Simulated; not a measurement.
Start of a relaxation of Si0.5Ge0.5 (zinc blende type, (001) cell of 16 atoms) strained to Si (held in plane at the lattice of Si; the alloy is one fixed pattern in a 16-atom cell, repeated, and so ordered):

```
CELL_PARAMETERS angstrom
      7.73808     0.00000     0.00000
      0.00000     7.73808     0.00000
      0.00000     0.00000     5.71373
ATOMIC_POSITIONS crystal
  Ge 0.00000 0.00000 0.00000
  Si 0.00000 0.50000 0.00000
  Ge 0.50000 0.00000 0.00000
  Si 0.50000 0.50000 0.00000
  Ge 0.25000 0.00000 0.25000
  Si 0.25000 0.50000 0.25000
  Ge 0.75000 0.00000 0.25000
  Si 0.75000 0.50000 0.25000
  Si 0.25000 0.25000 0.50000
  Si 0.25000 0.75000 0.50000
  Ge 0.75000 0.25000 0.50000
  Si 0.75000 0.75000 0.50000
  Ge 0.00000 0.25000 0.75000
  Ge 0.00000 0.75000 0.75000
  Ge 0.50000 0.25000 0.75000
  Si 0.50000 0.75000 0.75000
```

These are PBE (plane waves to 420 eV, PAW) values and carry that method's errors. Spin–orbit coupling is left out. Its k-point mesh 4×4×6, Fermi–Dirac width 0.01 eV.

Held fixed: cell quantities a, b, angles; free forces relaxed under 0.015 eV/Å.

### Question
What does it relax into, and how much energy is released?

### Answer
The energy falls by 0.202 eV, and the end has space group P1.

```
CELL_PARAMETERS angstrom
      7.73808     0.00000     0.00000
      0.00000     7.73808     0.00000
      0.00000     0.00000     5.69398
ATOMIC_POSITIONS crystal
  Ge 0.00134 0.99806 0.99861
  Si 0.00115 0.50224 0.00968
  Ge 0.49861 0.99486 0.99265
  Si 0.49882 0.50499 0.00423
  Ge 0.25142 0.99837 0.26030
  Si 0.25120 0.50201 0.24885
  Ge 0.74859 0.99472 0.25432
  Si 0.74880 0.50501 0.24331
  Si 0.25078 0.25696 0.49608
  Si 0.25369 0.74315 0.50123
  Ge 0.74936 0.25683 0.49557
  Si 0.74625 0.74289 0.50117
  Ge 0.00395 0.25724 0.75147
  Ge 0.00060 0.74284 0.74543
  Ge 0.49620 0.25705 0.75142
  Si 0.49926 0.74276 0.74570
```
